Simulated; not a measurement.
Subject: the energy of one form of C over another. The value is E(A) − E(B), in meV per atom.

A: C (P4₁2₁2), 12 atoms in the cell; this is a structure built by hand that this text hasn't matched to a measured one, k-point mesh 10×10×10 on the run's own vectors.
```
C
1.0
    3.78610     0.00000     0.00000
    0.00000     3.78610     0.00000
    0.00000     0.00000     4.65537
C
12
Direct
  0.92426   0.07574   0.75000
  0.42426   0.42426   0.00000
  0.07574   0.92426   0.25000
  0.57574   0.57574   0.50000
  0.62075   0.16669   0.53297
  0.33331   0.12075   0.78297
  0.37925   0.83331   0.03297
  0.66669   0.87925   0.28297
  0.12075   0.33331   0.21703
  0.83331   0.37925   0.96703
  0.87925   0.66669   0.71703
  0.16669   0.62075   0.46703
```

B: C (graphite, P6₃/mmc), 4 atoms in the cell, k-point mesh 18×18×6 on the run's own vectors.
```
CELL_PARAMETERS angstrom
      2.46501     0.00000     0.00000
     -1.23251     2.13476     0.00000
      0.00000     0.00000     6.74110
ATOMIC_POSITIONS crystal
  C  0.00000 0.00000 0.25000
  C  0.00000 0.00000 0.75000
  C  0.33333 0.66667 0.25000
  C  0.66667 0.33333 0.75000
```

All numbers come from an electronic-structure code, plane waves with PAW, its PAW set soft_1, cutoff 420 eV, 500 eV for r2SCAN. The structures are at rest with PBE+D3(BJ); other levels are single points on them. Neutral cells; Fermi-Dirac smearing of at most 0.05 eV in the solids, energies taken to zero width. The lattices are those relaxed with PBE+D3(BJ), so at other levels the solids can be strained, which adds to the spread. A dispersion term (D3(BJ), or D4 for r2SCAN) was computed beside these levels and is taken off wherever the name lacks it. No zero-point or thermal terms. No structure search was made; lower ones may exist. No phonons were computed, so the higher form may be unstable once its symmetry is let go.

**Question.** Estimate the value that r2SCAN+D4 returns for this input.

**Answer.** 1034 meV/atom for A less B, so C (graphite, P6₃/mmc) (B) lies lower.

**Question.** List the value at the remaining levels and say how far they part.

**Answer.** 
```tsv
Functional	value (meV/atom)	less r2SCAN+D4
PBE	1011	-23
PBE+D3(BJ)	972	-62
```

The levels span 62 meV/atom, from PBE+D3(BJ) (972) to r2SCAN+D4 (1034).
